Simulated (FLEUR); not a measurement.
A user runs FLEUR on BiP (P4_2/mmc, 4 atoms in the cell) and asks whether the run is sound. The aim is a self-consistent single point with DFT, PBE, all-electron FLAPW (FLEUR), scalar-relativistic valence.

Cell that was meant: a = 4.1046 Å, b = 4.1046 Å, c = 7.2274 Å, α = 90.00°, β = 90.00°, γ = 90.00°.

Part of the input:

```xml
      <ldaU l_linMix="F" mixParam="0.05" spinf="1.0"/>
   </calculationSetup>
   <cell>
      <bzIntegration valenceElectrons="40.0" mode="hist" fermiSmearingEnergy="0.1">
         <kPointListSelection listName="default-1"/>
         <!-- k-points included here -->
         <xi:include xmlns:xi="http://www.w3.org/2001/XInclude" href="kpts.xml"> </xi:include>
```

The program printed (abridged):

```
      Welcome to FLEUR        (www.flapw.de)
      MaX-Release 8.1          (www.max-centre.eu)

 ========== k-point set info ==========
 Selected k-point list: default-1
 k-point list type: mesh
 3 x 3 x 2
 Number of k points: 6

 ------------Calculation Setup---------------------------
           1           2           3           6
 Number of basis functions:         1144
 Iteration:     1   Distance:       5.37544045 me/bohr^3
 Iteration:     2   Distance:       4.92209890 me/bohr^3
 Iteration:     3   Distance:       2.00921149 me/bohr^3
 Iteration:     4   Distance:       0.55006574 me/bohr^3
 Iteration:     5   Distance:       0.39705866 me/bohr^3
   [... 6 lines left out ...]
 Iteration:    12   Distance:       0.00030289 me/bohr^3
 Iteration:    13   Distance:       0.00009373 me/bohr^3
 Iteration:    14   Distance:       0.00001042 me/bohr^3
 Iteration:    15   Distance:       0.00000604 me/bohr^3
 Run finished successfully
 Stop message:
   Structural relaxation: Done

[file out, last iteration]
             iter=     16
[...]
          total density-effective poten   -7.8310732165E+04
          total charge density-energy d   -8.4376028337E+02
 Updated energy parameters for spin:           1
[...]
 fermi energy and band-weighting factors:

[...]
FERMIE:
          first approx. to ef    (T=0)  :   0.205787 htr   (energy of the highest occ. eigenvalue)
          number of occ. states  (T=0)  :        120
          first approx. to seigv (T=0)  : -12.215341 htr
          sum of weights of occ. states :  20.000000
          sum of semicore charge        :   0.000000 e
FERHIS:  Fermi-Energy by histogram:
          bandgap                     :   0.000815 htr
   [... lines left out ...]
          charge neutrality (T=0)     :   0.000000    (zero if the highest occ. eigenvalue is "entirely" occupied)
     EF_NEWTON:  Adjust Fermi-Energy by Newton-Method.
 Direct bandgap for spin            1 :    2.9753329188253491E-002  Htr
 ---->    free energy=                    -43848.2003656833 htr
   [... lines left out ...]
 ---->    total electron energy=          -43847.3424320578 htr
 ***** TOTAL FORCES ON ATOMS *****
 TOTAL FORCE FOR ATOM TYPE=  1  X=  0.000   Y=  3.878   Z=  0.000
                       FX_TOT= 0.000000 FY_TOT= 0.000000 FZ_TOT= 0.000000
 TOTAL FORCE FOR ATOM TYPE=  2  X=  0.000   Y=  0.000   Z=  3.414
                       FX_TOT= 0.000000 FY_TOT= 0.000000 FZ_TOT= 0.000000
 Structural relaxation: Done
```

FLEUR gives forces in its relaxation mode, with a further iteration, so its stop message speaks of a relaxation.

Is this run sound? If not, what is wrong?

The run is not sound. The fault is an energy in the wrong unit. A bare number is read in the key's own unit, and eV, Ry (13.6 eV) and Ha (27.2 eV) lie far apart, so the setting ends up far from the one that was meant. To fix it, convert the value to the unit that the key expects. The run converged in 15 iterations without an error; against the sound input the free energy goes down by 6.51 eV/atom.

An input that runs soundly differs in these lines (not the only fix; some lines may just follow from the change or write a value another way):
```diff
-      <bzIntegration valenceElectrons="40.0" mode="hist" fermiSmearingEnergy="0.1">
+      <bzIntegration valenceElectrons="40.0" mode="hist" fermiSmearingEnergy="0.00367493">
```

With that input, the run converged in 17 iterations: free energy E − TS -1193144.2623 eV; Fermi level (on the code's own zero) 5.70 eV (DFT, PBE, all-electron FLAPW (FLEUR), scalar-relativistic valence).

On the sound input: the starting cell was generated: these elements placed on a structure prototype, without a prior relaxation; it need not be a known phase or ordering of this composition. Spin-orbit coupling is off. Values depend on the basis (sphere radii, cutoffs, local orbitals), which need not be converged. No gap is read from this output. The log's line on a gap gives a spacing of levels on this mesh, which the program prints for metals too.
